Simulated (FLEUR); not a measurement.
Worked example: self-consistent single point of a sheet of TiS₂ (3 atoms in the cell) in FLEUR.

Method of the run: FLEUR with PBE, all-electron FLAPW (FLEUR, film geometry), scalar-relativistic valence.

```yaml
crystal:
  lattice:
    - [3.42375, 0.00000, 0.00000]
    - [-1.71187, 2.96505, 0.00000]
    - [0.00000, 0.00000, 16.78371]
  atoms:
    - { symbol: Ti, position: [0.99754, 0.99573, 0.50225] }
    - { symbol: S, position: [0.33380, 0.66061, 0.58227] }
    - { symbol: S, position: [0.66866, 0.34366, 0.41548] }
```

Reference input (self-consistent single point, DFT, PBE, all-electron FLAPW (FLEUR, film geometry), scalar-relativistic valence): Kmax = 4.1 1/bohr; GmaxXC = 16.4 1/bohr; xcFunctional = pbe; jspins = 1; l_soc = F; mode = gauss; fermiSmearingEnergy = 0.00499791 Htr; mesh (inpgen div1-3) = 8 8 1; inpgen gamma flag = true; Gmax = 16.4 1/bohr; numbands = 0; maxIterBroyd = 40. This run's input differs from it in these lines:

```diff
@@ -15,3 +15,3 @@
 &comp jspins=1 /
-&kpt div1=8 div2=8 div3=1 gamma=t /
+&kpt div1=6 div2=6 div3=1 gamma=t /
 &end /
```

Output, abridged:

```
 Iteration:     1   Distance:      13.54135870 me/bohr^3
 Iteration:     2   Distance:      12.07295733 me/bohr^3
 Iteration:     3   Distance:       6.60905984 me/bohr^3
 Iteration:     4   Distance:       9.05962960 me/bohr^3
 Iteration:     5   Distance:       2.79037719 me/bohr^3
   [... 23 lines left out ...]
 Iteration:    29   Distance:       0.00003861 me/bohr^3
 Iteration:    30   Distance:       0.00001370 me/bohr^3
 Iteration:    31   Distance:       0.00001183 me/bohr^3
 Iteration:    32   Distance:       0.00000959 me/bohr^3
 Reset of history
 Run finished successfully
 Stop message:
   Structural relaxation: new displacements generated

[file out, last iteration]
             iter=     33
[...]
          vacuum :                            -0.0590502327
 9990nmzxy=  100
 9992nmzdiff=  153
 9992nmzdiff=  153
          vacuum :                            -0.2664711325
          total density-effective poten   -2.6324814560E+03
          vacuum :                            -0.1771316999
          total charge density-energy d   -9.3464283195E+01
 Updated energy parameters for spin:           1
[...]
 fermi energy and band-weighting factors:
   -0.073280    0.013486    0.018752

[...]
FERMIE:
          first approx. to ef    (T=0)  :  -0.209391 htr   (energy of the highest occ. eigenvalue)
          number of occ. states  (T=0)  :        240
   [... lines left out ...]
          total moment                 =     0.00000
 Direct bandgap for spin            1 :    1.5022766337978943E-002  Htr
 ---->    free energy=                     -1652.3511141549 htr
   [... lines left out ...]
 TOTAL FORCE FOR ATOM TYPE=  1  X= -0.002   Y= -0.024   Z=  0.107
                       FX_TOT= 0.000450 FY_TOT=-0.000892 FZ_TOT=-0.015201
 TOTAL FORCE FOR ATOM TYPE=  2  X=  3.258   Y= -1.902   Z=  2.645
                       FX_TOT=-0.001689 FY_TOT= 0.003278 FZ_TOT= 0.011126
 TOTAL FORCE FOR ATOM TYPE=  3  X= -3.255   Y=  1.926   Z= -2.645
                       FX_TOT= 0.001237 FY_TOT=-0.002392 FZ_TOT= 0.004217
```

The run converged in 32 iterations. FLEUR gives forces in its relaxation mode, with a further iteration, so its stop message speaks of a relaxation. Against the reference run the total energy rises by 7.1 meV/atom and the largest force moves little (0.782 to 0.783 eV/Å).

The starting cell was generated: these elements placed on a structure prototype, without a prior relaxation; it need not be a known phase or ordering of this composition. Its atoms were displaced at random. Spin polarisation is off, so a magnetic state, if there is one, cannot be reached. Values depend on the basis (sphere radii, cutoffs, local orbitals), which need not be converged. The log's line on a gap gives a spacing of levels on this mesh, which the program prints for metals too.

Cost on one core of a shared machine: roughly 4 min.
